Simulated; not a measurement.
This input is the reference run, CdGeAs₂ in the chalcopyrite structure (space group I-42d, No. 122), computed with PBE, no SOC:

Input:
```yaml
crystal:
  lattice:
    - [-3.0236582062, 3.0236582062, 5.7448648992]
    - [3.0236582062, -3.0236582062, 5.7448648992]
    - [3.0236582062, 3.0236582062, -5.7448648992]
  atoms:
    - { symbol: Cd, position: [0.75, 0.25, 0.5] }
    - { symbol: Cd, position: [0, 0, 0] }
    - { symbol: Ge, position: [0.25, 0.75, 0.5] }
    - { symbol: Ge, position: [0.5, 0.5, 0] }
    - { symbol: As, position: [0.1517209085, 0.125, 0.5267209085] }
    - { symbol: As, position: [0.5982790915, 0.625, 0.4732790915] }
    - { symbol: As, position: [0.375, 0.8482790915, 0.9732790915] }
    - { symbol: As, position: [0.875, 0.4017209085, 0.0267209085] }
basis: { ecutwfc: 420, ecutrho_ratio: 4, xc_grid: 2, fft_grid_basis: typed }
kpoints: { mp_grid: { grid: [8, 8, 8] } }
hamiltonian:
  xc: pbe
  dispersion: none
  pseudopotentials: { kind: paw }
scf: { occupations: { method: fermi_dirac, width: 0.05 }, convergence: { dr2_threshold: 0.0000000008 } }
output: { forces: true, stress: true }
checkpoint: { write: state.ck, write_every: 1000 }
```

Problem. Write the input for this change: a pure shear with ε_xy = ε_yx = -0.0280; the atoms relax in the strained cell.

Solution. 
Input:
```yaml
crystal:
  lattice:
    - [-3.108320636, 3.108320636, 5.7448648992]
    - [3.108320636, -3.108320636, 5.7448648992]
    - [2.9389957764, 2.9389957764, -5.7448648992]
  atoms:
    - { symbol: Cd, position: [0.75, 0.25, 0.5] }
    - { symbol: Cd, position: [0, 0, 0] }
    - { symbol: Ge, position: [0.25, 0.75, 0.5] }
    - { symbol: Ge, position: [0.5, 0.5, 0] }
    - { symbol: As, position: [0.1517209085, 0.125, 0.5267209085] }
    - { symbol: As, position: [0.5982790915, 0.625, 0.4732790915] }
    - { symbol: As, position: [0.375, 0.8482790915, 0.9732790915] }
    - { symbol: As, position: [0.875, 0.4017209085, 0.0267209085] }
basis: { ecutwfc: 420, ecutrho_ratio: 4, xc_grid: 2, fft_grid_basis: typed }
kpoints: { mp_grid: { grid: [8, 8, 8] } }
hamiltonian:
  xc: pbe
  dispersion: none
  pseudopotentials: { kind: paw }
scf: { occupations: { method: fermi_dirac, width: 0.05 }, convergence: { dr2_threshold: 0.0000000008 } }
relax: { f_tol: 0.005, max_steps: 50 }
output: { forces: true, stress: true }
checkpoint: { write: state.ck, write_every: 1000 }
```
This is the input that was run.

No phonon test of stability was made.
